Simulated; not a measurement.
Consider FeNi3 in the Cu3Au type structure (space group Pm-3m, No. 221; a = 3.544 Å; ferromagnetic).

(Cell as relaxed with PBE.)

Levels (PAW): PBE (420 eV, no spin-orbit coupling); PBEsol (420 eV, without spin-orbit coupling).

Each level relaxes its own structure.

| base | PBE | PBEsol |
|---|---|---|
| volume per atom | 11.13 Å³ | 10.62 Å³ |
| lattice parameter a | 3.544 Å | 3.489 Å |
| band gap | zero | zero |

One thing is altered: the moments start antiparallel in the pattern ↑↓↑↓↑↓↑↑ in a 8-atom cell (cell doubled with q = (0, 0, 1/2) in the reciprocal basis of the base), and the cell is relaxed again.

| quantity | PBE | PBEsol |
|---|---|---|
| shortest interatomic distance | 2.506 Å | 2.467 Å |
| largest site moment | 2.91 μB | [?] |
| magnetic state | ferromagnetic | [?] |

Problem. Given the PBE results, estimate those of PBEsol.

Solution. 
- largest site moment, PBEsol: 2.84 μB
- magnetic state, PBEsol: ferromagnetic

PBE's shortest interatomic distance lies 0.039 Å above PBEsol's (1.6 %); PBE's largest site moment lies 0.07 μB above PBEsol's; the two agree on the magnetic state. Neither level is exact; PBEsol is the comparison here, not a measurement.

Other magnetic orders, which the real material may have, were not ruled out. Whether these cells are dynamically stable was not tested. The antiparallel start did not hold: at both levels the reversed moments turned over, and the run ended in the ferromagnetic state of the base. Another magnetic solution may exist.
